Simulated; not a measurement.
Start from Mg in the hcp (Mg type) structure (space group P6_3/mmc, No. 194; relaxed with 0.1 eV smearing).

```xyz
2
Lattice="3.1952 0.0000 0.0000 -1.5976 2.7671 0.0000 0.0000 0.0000 5.1966" Properties=species:S:1:pos:R:3 pbc="T T T"
Mg     1.5976     0.9224     3.8974
Mg     0.0000     1.8448     1.2991
```

Cartesian axes are those of the cell as printed.

Calculations: unnamed code, PBE, PAW, cutoff 420 eV, scalar-relativistic without spin-orbit coupling.

It is then changed as follows: uniaxial strain ε_xx = −1.50 %, all other strain components held at zero; the atoms relax in the strained cell.

**Question.** Predict the stress tensor and what it implies for the stiffness.

**Answer.** Stress of the strained cell less that of the base (GPa, compression positive):
```
    1.1     0.0     0.0
    0.0     0.4     0.0
    0.0     0.0     0.3
```

Then −Δσ_ii/ε with ε = -0.0150 gives secant stiffness values (nonlinear terms included at this strain): C11 ≈ 70 GPa, C12 ≈ 24 GPa and C13 ≈ 20 GPa.

No phonon test of stability was made.
